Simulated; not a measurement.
# Response to strain in ZnSiP2

Base system: ZnSiP2 in the chalcopyrite structure (space group I-42d, No. 122).

```xyz
8
Lattice="-2.6765 2.6765 5.2226 2.6765 -2.6765 5.2226 2.6765 2.6765 -5.2226" Properties=species:S:1:pos:R:3 pbc="T T T"
Zn     0.0000     0.0000     0.0000
Zn     0.0000     2.6765     2.6113
Si     0.0000     0.0000     5.2226
Si     2.6765     0.0000     2.6113
P      1.2604     1.3383     6.5282
P      1.3383    -1.2604     3.9169
P      1.4162     1.3383     1.3056
P      1.3383     3.9369    -1.3056
```

Cartesian axes are those of the cell as printed.

Strains are applied to the cell and any free atomic positions relax.

Calculations: PBEsol/PAW, scalar-relativistic without spin-orbit coupling.

Notes on the quantities. energy relative to the base: free energy F.

```tsv
uniaxial strain ε_xx (%)	energy relative to the base (meV/atom)
0	0.0
0.75	?
1.5	1.9
2.25	4.2
3	7.4
```

Fit ΔE = Aε² + Bε³ (ε in %) to the rows shown and predict the withheld row.

Least squares on the printed values gives A = 0.859 and B = -0.012 meV/atom (largest residual 0.0 meV/atom); this predicts 0.5 meV/atom, and the run gives 0.5 meV/atom, in agreement.

Whether these cells are dynamically stable was not tested.
